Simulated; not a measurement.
Effect of pressure 4.2 GPa on CsVN2

Consider CsVN$_{2}$ (space group Fd-3m, No. 227; a = 8.317 Å; a cell from a computed database, its experimental status unchecked).

One thing is altered: cell and atoms relaxed at a pressure of 4.2 GPa.

All numbers come from r2SCAN, PAW, 500 eV (no spin-orbit coupling). Γ-centred 7×7×7 mesh, Fermi–Dirac width 0.05 eV.

```tsv
quantity	base	changed	shift
volume per atom	17.98 Å³	17.38 Å³	-0.60 Å³
density	4.89 g/cm³	5.06 g/cm³	+0.17 g/cm³
lattice parameter a	8.317 Å	8.223 Å	-0.094 Å
band gap	0.77 eV	0.83 eV	+0.06 eV
gap character	indirect, L → Γ	indirect, L → Γ	–
smallest direct gap	0.79 eV	0.85 eV	+0.06 eV
mean gap deformation potential ΔEg/Δln V	–	-1.7 eV	–
width of the top valence band	1.29 eV	1.32 eV	+0.03 eV
electron mass (degenerate bands, along [100])	0.14, 1.1 mₑ (at Γ)	0.14, 1.1 mₑ (at Γ)	–
```

Final structure:

```xyz
8
Lattice="0.0000 4.1117 4.1117 4.1117 0.0000 4.1117 4.1117 4.1117 0.0000" Properties=species:S:1:pos:R:3 pbc="T T T"
Cs     6.1675     6.1675     6.1675
Cs     4.1117     4.1117     4.1117
V      2.0558     2.0558     2.0558
V      0.0000     0.0000     0.0000
N      1.0279     1.0279     1.0279
N      1.0279     3.0837     3.0837
N      3.0837     3.0837     1.0279
N      3.0837     1.0279     3.0837
```

Cost of the whole job for the changed cell (relaxation, final SCF and bands): about 120 core-seconds (a rough figure).

Load acts through the strain it causes; cell and atoms are relaxed under it. Masses are band curvatures over ±0.01 Å⁻¹ around the edge. Stability against distortions was not tested. Seeded moments were not kept for the base. All final runs are without spin polarisation.
